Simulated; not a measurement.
The reference is KZnF$_{3}$ in the cubic perovskite structure (space group Pm-3m, No. 221; a = 4.127 Å). Axes: x, y, z lie along the cube axes.

Method: PBE, no SOC.

The change: the cell is scaled by 1.0060 in all directions; the atoms relax in the strained cell.

### Question
Predict the stress tensor and what it implies for the stiffness.

### Answer
Stress of the strained cell less that of the base (GPa, compression positive):
```
  -1.20    0.00    0.00
   0.00   -1.20    0.00
   0.00    0.00   -1.20
```

Then B = −ΔP/(ΔV/V₀) with ΔV/V₀ = 0.0181 gives secant stiffness values (nonlinear terms included at this strain): B ≈ 66 GPa.

Stability against distortions was not tested. Many cubic perovskites are stable only at high temperature; tilts and polar distortions were not tested.
